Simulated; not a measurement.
KNbO3 (Amm2, No. 38) was calculated with PBE0 (PAW).

Settings: plane-wave cutoff 460 eV, 6×6×6 k mesh, Fermi–Dirac smearing 0.01 eV, no spin polarisation, scalar-relativistic PAW data made under PBE.

Cell (relaxed with PBEsol):

```
CELL_PARAMETERS angstrom
      3.96139     0.00000     0.00000
      0.00000     2.84267     2.85228
      0.00000    -2.84267     2.85228
ATOMIC_POSITIONS crystal
  K  0.50000 0.51253 0.51253
  Nb 0.00000 0.99989 0.99989
  O  0.00000 0.53319 0.02880
  O  0.00000 0.02880 0.53319
  O  0.50000 0.03360 0.03360
```

Task: What does this level give for the band gap and smallest direct gap on the k points sampled?

Result: 
band gap: 4.07 eV (on the SCF k mesh)
smallest direct gap on the k points sampled: 4.96 eV

Note: cell and atoms aren't relaxed at this level (largest force component 0.36 eV/Å, pressure -0.8 GPa).

Spin–orbit coupling is not included.

The result took very roughly 110 core-seconds.

The program is a first-principles code.
